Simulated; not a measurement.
The parent structure is Cr₃GeN (space group P-42_1m, No. 113; a = 5.236 Å, c = 3.941 Å; ferrimagnetic).

Method: PBEsol (PAW, no SOC).

One change was made to it. Results:

```json
[
 {"quantity": "lattice parameter a", "base": "5.236 Å", "after": "5.233 Å"},
 {"quantity": "c/a ratio", "base": "0.753", "after": "0.753"},
 {"quantity": "magnetic state", "base": "ferrimagnetic", "after": "ferrimagnetic"},
 {"quantity": "largest site moment", "base": "0.36 μB", "after": "0.35 μB"}
]
```

**Question.** Which change produced these results?
A) pressure 1.5 GPa
B) pressure 5 GPa
C) pressure 0.3 GPa

**Answer.** C, pressure 0.3 GPa. For comparison, the magnetic state in the other runs: pressure 1.5 GPa gives weakly magnetic (sensitive to the mesh); pressure 5 GPa gives weakly magnetic (sensitive to the mesh).

The magnetic state is the one reached from the starting moments; the real material's order can differ, and small cells can't hold many antiferromagnetic ones. Load acts through the strain it causes; cell and atoms are relaxed under it. No phonon test of stability was made. No other phases were tried under pressure. Seeded moments were not kept for the base.
